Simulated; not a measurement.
A computed series for CdGa2Se4: response to strain

Base system: CdGa$_{2}$Se$_{4}$ (space group I-4, No. 82; a = 5.868 Å, c = 10.979 Å). Axes: x, y, z lie along a, b, c of the conventional cell.

Strains are applied to the cell and any free atomic positions relax.

Method: PBE, PAW, cutoff 420 eV, without spin-orbit coupling.

Notes on the quantities. energy relative to the base: free energy F.

| uniaxial strain ε_zz (%) | energy relative to the base (meV/atom) |
|---|---|
| -3 | 3.7 |
| -2.25 | 2.1 |
| -1.5 | ? |
| -0.75 | 0.2 |
| 0 | 0.0 |

Q: Fit ΔE = Aε² + Bε³ (ε in %) to the rows shown and predict the withheld row.

A: Least squares on the printed values gives A = 0.416 and B = 0.0014 meV/atom (largest residual 0.0 meV/atom); this predicts 0.9 meV/atom, and the run gives 0.9 meV/atom, in agreement.

Whether these cells are dynamically stable was not tested.
